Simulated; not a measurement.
```xyz
11
Lattice="2.7764 0.0000 0.0000 -1.3882 2.4044 0.0000 0.0000 0.0000 24.6734" Properties=species:S:1:pos:R:3 pbc="T T T"
Re     0.0000     0.0000     0.0097
Re     0.0000     1.6030     2.2556
Re     0.0000     0.0000     4.4935
Re     0.0000     1.6030     6.7319
Re     0.0000     0.0000     8.9742
Re     0.0000     1.6030    11.2131
Re     0.0000     0.0000    13.4554
Re     0.0000     1.6030    15.6938
Re     0.0000     0.0000    17.9317
Re     0.0000     1.6030    20.1776
Re     0.0000     3.2059    22.4304
```

Level of theory: PBE (plane waves to 420 eV, PAW). No spin–orbit coupling. Its k-point mesh 27×27×4, Fermi–Dirac width 0.1 eV.

Q: This stack holds a planar fault. Which, and at what energy?

A: 1 × E fault in 2H of Re, layers chhhhhhhhcc; about 345 mJ/m² each.
